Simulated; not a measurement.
Base system: WO3 (space group P4/nmm, No. 129; a = 5.343 Å, c = 4.015 Å).

(Cell as relaxed with PBE.)

Levels (PAW): PBE (420 eV, spin-orbit coupling left out); PBEsol (420 eV, without spin-orbit coupling).

Each level relaxes its own structure.

| base | PBE | PBEsol |
|---|---|---|
| volume per atom | 14.33 Å³ | 13.89 Å³ |
| lattice parameter a | 5.343 Å | 5.315 Å |
| band gap | 0.62 eV | 0.57 eV |

It is then changed as follows: an isotropic linear strain of −0.70 %; the atoms relax in the strained cell.

| quantity | PBE | PBEsol |
|---|---|---|
| largest internal atomic displacement | 0.022 Å | (withheld) |
| pressure (mean of the normal stresses, compression positive) | 3.58 GPa | (withheld) |
| energy relative to the base (free energy F) | +3.3 meV/atom | (withheld) |

Question: What does PBEsol give?

Answer: 
- largest internal atomic displacement, PBEsol: 0.021 Å
- pressure (mean of the normal stresses, compression positive), PBEsol: 4.11 GPa
- energy relative to the base (free energy F), PBEsol: +3.7 meV/atom

PBE's pressure lies 0.53 GPa below PBEsol's; PBE's energy relative to the base lies 0.4 meV/atom below PBEsol's. Neither level is exact; PBEsol is the comparison here, not a measurement.

Spin-orbit coupling, missing from the scalar runs, can matter with W. Gaps are read on the SCF mesh and a high-symmetry path. No phonon test of stability was made.
